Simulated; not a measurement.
The parent structure is a 12-atom supercell of RuO₂ in the rutile structure (space group P4_2/mnm, No. 136; a = 4.523 Å, c = 3.119 Å) at its relaxed geometry.

Level of theory: DFT with PBE, PAW potentials and a 420 eV plane-wave cutoff, without spin-orbit coupling.

For the base:

```
Property    Value
--------  -------
Pressure  0.0 GPa
```

Perturbation: one Li atom is added in an open site, starting 1.72 Å from the nearest host atom, atoms relaxed at fixed cell, starting from a slightly rattled geometry.

**Question.** How does this affect the final site of the added atom?

**Answer.** The final site of the added atom is 4 O at 1.83 Å.

**Question.** Estimate the effect on the pressure.

**Answer.** The pressure goes from zero to 10.3 GPa.

**Question.** What does the calculation give for the largest displacement of a host atom from its site in the perfect cell after the change?

**Answer.** The largest displacement of a host atom from its site in the perfect cell is 0.08 Å.

The cell is small, so the values are those of an ordered compound at a high defect concentration; dilute-limit values will differ. No Hubbard U is applied, and correlation can decide whether such a compound is a metal. All final runs are without spin polarisation. The defect cell is not spin-polarised.
